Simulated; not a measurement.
```
Ba4Ti3ZrS12
1.0
   -0.00434    -0.00678     6.87325
    6.93401    -0.00595    -0.00440
   -0.00828     9.89040    -0.00962
Ba Zr Ti S
4 1 3 12
Direct
  0.00796   0.04100   0.24955
  0.99186   0.96247   0.74462
  0.51128   0.46330   0.74401
  0.48903   0.53605   0.24871
  0.49808   0.01027   0.00749
  0.98916   0.50968   0.02218
  0.00959   0.46663   0.52012
  0.49421   0.96438   0.50769
  0.54707   0.00967   0.25577
  0.45429   0.00271   0.74201
  0.05096   0.50446   0.74600
  0.95116   0.50668   0.24972
  0.79646   0.22088   0.97037
  0.20961   0.78326   0.02059
  0.27720   0.29729   0.01853
  0.71826   0.71032   0.97033
  0.72279   0.72324   0.51918
  0.28214   0.28281   0.47161
  0.21836   0.78056   0.47061
  0.78051   0.22432   0.52090
```

Levels used, each named beside its values: PBE (plane waves to 420 eV, PAW); HSE06 (plane waves to 420 eV, PAW). Geometries and values that name no level are of the first. Scalar-relativistic, without spin–orbit coupling; the runs are not spin-polarised; PBE gaps are too small against experiment. Its k-point mesh 3×3×2, Fermi–Dirac width 0.01 eV. HSE06 ran on meshes of its own (2×2×2); its edges and gaps are taken over the mesh and over extra points off it, mostly where PBE has its edges.

Q: Give the composition and order of this alloy cell, and its volume, bond lengths and gap.

A: A 20-atom cell of Ba(Zr,Ti)S3 started in the GdFeO3-type perovskite structure, site fractions Zr 0.250, Ti 0.750, short-range order -0.33 in the first shell of the mixed sites (0 is random, a negative value favours unlike neighbours), space group P1 at the end.
| Item | Value |
|---|---|
| volume per atom | 23.57 Å³ |
| Ba–S bonds | 3.372 Å on average, from 3.152 to 3.780 (40) |
| Ba–Ti bonds | 4.185 Å on average, from 3.919 to 4.538 (21) |
| S–Ti bonds | 2.473 Å on average, from 2.266 to 2.765 (18) |
| Ba–Zr bonds | 4.267 Å on average, from 4.066 to 4.599 (8) |
| PBE gap over the mesh and listed points off it | 0.74 eV |
| HSE06 gap (2×2×2 mesh) | 1.51 eV |
